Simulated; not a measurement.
Starting structure for the (331) surface of bcc Mo in its 1x1 cell, outermost plane spacing 0.36 Å in the ideal cut.

```yaml
crystal:
  lattice:
    - [4.47007, 0.00000, 0.00000]
    - [2.23504, 9.74229, 0.00000]
    - [0.00000, 0.00000, 26.50000]
  atoms:
    - { symbol: Mo, position: [0.42105, 0.15789, 0.30845] }
    - { symbol: Mo, position: [0.84211, 0.31579, 0.32214] }
    - { symbol: Mo, position: [0.26316, 0.47368, 0.33582] }
    - { symbol: Mo, position: [0.68421, 0.63158, 0.34950] }
    - { symbol: Mo, position: [0.10526, 0.78947, 0.36318] }
    - { symbol: Mo, position: [0.52632, 0.94737, 0.37686] }
    - { symbol: Mo, position: [0.94737, 0.10526, 0.39054] }
    - { symbol: Mo, position: [0.36842, 0.26316, 0.40423] }
    - { symbol: Mo, position: [0.78947, 0.42105, 0.41791] }
    - { symbol: Mo, position: [0.21053, 0.57895, 0.43159] }
    - { symbol: Mo, position: [0.63158, 0.73684, 0.44527] }
    - { symbol: Mo, position: [0.05263, 0.89474, 0.45895] }
    - { symbol: Mo, position: [0.47368, 0.05263, 0.47264] }
    - { symbol: Mo, position: [0.89474, 0.21053, 0.48632] }
    - { symbol: Mo, position: [0.31579, 0.36842, 0.50000] }
    - { symbol: Mo, position: [0.73684, 0.52632, 0.51368] }
    - { symbol: Mo, position: [0.15789, 0.68421, 0.52736] }
    - { symbol: Mo, position: [0.57895, 0.84211, 0.54105] }
    - { symbol: Mo, position: [0.00000, 0.00000, 0.55473] }
    - { symbol: Mo, position: [0.42105, 0.15789, 0.56841] }
    - { symbol: Mo, position: [0.84211, 0.31579, 0.58209] }
    - { symbol: Mo, position: [0.26316, 0.47368, 0.59577] }
    - { symbol: Mo, position: [0.68421, 0.63158, 0.60946] }
    - { symbol: Mo, position: [0.10526, 0.78947, 0.62314] }
    - { symbol: Mo, position: [0.52632, 0.94737, 0.63682] }
    - { symbol: Mo, position: [0.94737, 0.10526, 0.65050] }
    - { symbol: Mo, position: [0.36842, 0.26316, 0.66418] }
    - { symbol: Mo, position: [0.78947, 0.42105, 0.67786] }
    - { symbol: Mo, position: [0.21053, 0.57895, 0.69155] }
```

These are PBE (plane waves to 420 eV, PAW) values and carry that method's errors.

Model: 29-atom slab, 10.2 Å thick at the start (thin: gaps and levels are the slab's own), 9x4x1 mesh, Fermi-Dirac 0.1 eV, dipole correction, all atoms relaxed; held to the part of the start's symmetry that mesh and held atoms allow; no spin, no spin-orbit, no U.

Which atoms move most when this structure relaxes, how far, and what energy is gained?

the energy falls by 1.08 eV. Moves over a fifth of the largest (Å, atoms counted from 1):

| atom | Δx | Δy | Δz |
|---|---|---|---|
| Mo1 | 0.00 | 0.12 | 0.22 |
| Mo29 | 0.00 | -0.12 | -0.22 |
| Mo2 | 0.00 | 0.02 | 0.17 |
| Mo28 | 0.00 | -0.02 | -0.17 |
| Mo3 | 0.00 | 0.06 | 0.13 |
| Mo27 | 0.00 | -0.06 | -0.13 |
| Mo4 | 0.00 | 0.02 | 0.11 |
| Mo26 | 0.00 | -0.02 | -0.11 |
| Mo5 | 0.00 | 0.02 | 0.09 |
| Mo25 | 0.00 | -0.02 | -0.09 |
| Mo7 | 0.00 | -0.02 | -0.06 |
| Mo23 | 0.00 | 0.02 | 0.06 |

Path of the relaxation:

```
step  E − E_final (eV)  largest force component (eV/Å)
----  ----------------  ------------------------------
1                1.083                           1.804
2                0.124                           0.454
3                0.067                           0.262
4                0.015                           0.137
5                0.001                           0.053
6                0.000                           0.014
7                0.000                           0.014
```
